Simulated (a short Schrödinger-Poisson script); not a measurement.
**Symmetric double-gate stack, SiO2 on p-type GaAs**

System: symmetric double-gate stack, SiO2 on p-type GaAs, at 400 K.

```
layer  material  thickness (nm)  Na (cm⁻³)
-----  --------  --------------  ---------
1          SiO2             3.8          -
2          GaAs               3       2e18
3          SiO2             3.8          -
```

Constants are typed, rounded textbook-type inputs, not results; the design itself was drawn at random and stands for no fabricated device. SiO2: permittivity 3.9, conduction-band edge (eV) 3.17, gap (eV) 9, electron mass (mₑ) 0.5. GaAs: permittivity 12.9, conduction-band edge (eV) 0, gap (eV) 1.424, Nv at 300 K (cm⁻³) 9e18.

Channel valleys (confinement mass, in-plane density-of-states mass, number): Γ 0.067, 0.067, 1. At the gates, both at one voltage, the conduction-band edge of layer 1 lies 3.62 eV − eVg above the Fermi level of the channel. Gaps are held at their typed values at every temperature. Mesh 0.03 nm at interfaces.

Solved with a short Schrödinger-Poisson script written for these runs: 1D Poisson equation in equilibrium, electrons quantum, Hartree (BenDaniel-Duke, 12 states a valley, the channel's in-plane mass for all, wave functions free to enter the dielectric), parabolic valleys, classical holes, full ionisation, no traps, pinning or gate leakage.

```
Vg (V)  electrons (cm⁻²)  C (μF/cm²)  Γ E0 (meV)  Γ E1 (meV)
------  ----------------  ----------  ----------  ----------
0.3               4.28e6     < 0.003       424.8      1264.9
0.6              2.39e10       0.105       127.0       967.0
0.9              1.44e12        1.16       -42.6       795.1
1.2              3.72e12        1.24      -132.1       701.9
1.5              6.06e12        1.25      -216.4       613.8
1.8              8.40e12        1.25      -300.2       526.2
2.1              1.07e13        1.25      -384.0       438.6
2.4              1.31e13        1.25      -467.8       351.1
2.7              1.54e13        1.25      -551.7       263.5
```

Gate voltages with under 1e6 electrons/cm² are left out.

Subbands count from the Fermi level. The capacitance is that of both gates.

Above a few 1e12 electrons/cm² a light Γ valley is non-parabolic and upper valleys begin to fill, which the model leaves out.
